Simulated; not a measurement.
Cost and result by functional for the adsorption energy of H on the 1x1 (10-10) surface of wurtzite AlN (cut with top plane Al + N), one in a 2x1 cell, started at the site 'hollow Al', in the program (plane waves, PAW). Single points on the PBE structure, on one kind of machine; costs are rough ratios of the slab run's core time (references not counted) to the cheapest single point. r2SCAN's cost holds its higher cutoff (500 against 420 eV). Differences are taken against r2SCAN for comparison alone: no measured value is at hand, so the table doesn't rank accuracy. The points keep PBE's geometry, so the relaxation of a polaron and the settling of charge on one site are left out.

Model: 33-atom slab, 8.9 Å thick at the start under the adsorbate (thin: gaps and levels are the slab's own), 3x4x1 mesh, Fermi-Dirac 0.01 eV, dipole correction, 16 atoms held, the rest relaxed; no symmetry held; spin-polarised, ending with about 1.0 μB a cell; orders that need a larger cell were not tried, no spin-orbit, no U, no dispersion correction. At the end it is bonded to N. In PBE it is, or lies within 0.03 eV of, the lowest of the starts that converged. These notes are the PBE run's. r2SCAN: The program's check for a lower electronic state was not made. Adsorption energies are against ½ H2(g). A negative adsorption energy means that the adsorbate is more stable on the surface than in its reference.

| functional | relative cost | adsorption energy (eV) | less r2SCAN (eV) |
|---|---|---|---|
| RPBE | 1 | -0.17 | 0.13 |
| r2SCAN | 2 | -0.30 | 0.00 |
| PBE (the relaxed run's value) | – | -0.23 | 0.07 |

The values span 0.13 eV, while the single points' costs differ by a factor of roughly 2. Differences are of unrounded values.

The program is an electronic-structure code.
